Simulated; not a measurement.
# (SrTe)1/(NaI)11 rock salt (110) superlattice on SrTe

A (110) superlattice of 1 layers of SrTe and 11 of NaI (both in the rock salt type), in-plane lattice that of SrTe; the cell holds Sr1Te1Na11I11.

Calculation: PBE (plane waves to 420 eV, PAW). Scalar-relativistic, without spin–orbit coupling; with elements this heavy it can move edges by tenths of an eV. Its k-point mesh 5×4×1, Fermi–Dirac width 0.01 eV.

period: 27.40 Å
in-plane lattice vector: 4.752 Å
strain of bulk NaI held on this lattice, in plane and along the normal: +2.91 %, then -2.04 %
PBE gap of the superlattice over the mesh and listed points off it: 1.88 eV

```
CELL_PARAMETERS angstrom
      4.75176     0.00000     0.00000
      0.00000     6.72000     0.00000
      0.00000     0.00000    27.40468
ATOMIC_POSITIONS crystal
  Sr 0.00000 0.00000 0.00000
  Te 0.00000 0.50000 0.00000
  Na 0.50000 0.50000 0.07583
  I  0.50000 0.00000 0.08719
  Na 0.00000 0.00000 0.17455
  I  0.00000 0.50000 0.16923
  Na 0.50000 0.50000 0.25010
  I  0.50000 0.00000 0.25294
  Na 0.00000 0.00000 0.33596
  I  0.00000 0.50000 0.33469
  Na 0.50000 0.50000 0.41708
  I  0.50000 0.00000 0.41758
  Na 0.00000 0.00000 0.50000
  I  0.00000 0.50000 0.50000
  Na 0.50000 0.50000 0.58292
  I  0.50000 0.00000 0.58242
  Na 0.00000 0.00000 0.66404
  I  0.00000 0.50000 0.66531
  Na 0.50000 0.50000 0.74990
  I  0.50000 0.00000 0.74706
  Na 0.00000 0.00000 0.82545
  I  0.00000 0.50000 0.83077
  Na 0.50000 0.50000 0.92417
  I  0.50000 0.00000 0.91281
```
